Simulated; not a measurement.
Take Ag in the fcc (Cu type) structure (space group Fm-3m, No. 225; a = 4.1043 Å; relaxed with 0.1 eV smearing) as the base. Axes: x, y, z lie along the cube axes.

Computed with r2SCAN (plane waves to 500 eV, PAW, no SOC).

Base values:

The shortest interatomic distance comes out as 2.902 Å.

Now apply this change: a pure shear with ε_xy = ε_yx = 0.0029; the atoms relax in the strained cell.

**Question.** How does this affect the stress?

**Answer.** The stress (xx, yy, zz, yz, xz, xy; compression positive) is (0.0, 0.0, 0.0, 0.0, 0.0, -0.3) GPa.

**Question.** What happens to the shortest interatomic distance?

**Answer.** The shortest interatomic distance shrinks by 0.008 Å to 2.894 Å.

**Question.** Predict the new energy relative to the base.

**Answer.** The energy stays essentially unchanged.

Whether these cells are dynamically stable was not tested.

The program is an electronic-structure code.
